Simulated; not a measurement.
The parent structure is ZnAu in the CsCl type structure (space group Pm-3m, No. 221; a = 3.129 Å; relaxed with 0.1 eV smearing).

Structures relaxed with PBEsol/PAW, without spin-orbit coupling.

Base:

Simulated powder pattern, Mo Kα, λ = 0.71073 Å (kinematic, ideal powder, no thermal factors, no anomalous dispersion; the 14 strongest lines at most, above 2 %, up to 2θ = 40°):

```json
[
 {"2θ (°)": "13.04", "I/Imax (%)": "26", "hkl": "(100)"},
 {"2θ (°)": "18.49", "I/Imax (%)": "100", "hkl": "(110)"},
 {"2θ (°)": "22.69", "I/Imax (%)": "8.7", "hkl": "(111)"},
 {"2θ (°)": "26.26", "I/Imax (%)": "19", "hkl": "(200)"},
 {"2θ (°)": "29.43", "I/Imax (%)": "13", "hkl": "(210)"},
 {"2θ (°)": "32.31", "I/Imax (%)": "40", "hkl": "(211)"},
 {"2θ (°)": "37.48", "I/Imax (%)": "12", "hkl": "(220)"},
 {"2θ (°)": "39.85", "I/Imax (%)": "6.7", "hkl": "(221)"}
]
```

After one change:

Simulated powder pattern, Mo Kα, λ = 0.71073 Å (kinematic, ideal powder, no thermal factors, no anomalous dispersion; the 14 strongest lines at most, above 2 %, up to 2θ = 40°):

```csv
2θ (°),I/Imax (%)
13.24,26
18.77,100
23.04,8.7
26.67,19
29.89,13
32.81,39
38.07,12
```

### Question
What was done to the base?
A. isotropic strain −0.50 %
B. isotropic strain −1.00 %
C. isotropic strain −1.50 %
D. isotropic strain +0.50 %

### Answer
C, isotropic strain −1.50 %. Its volume per atom is 14.63 Å³ against 15.31 Å³, and its space group is Pm-3m (No. 221).

Whether these cells are dynamically stable was not tested.
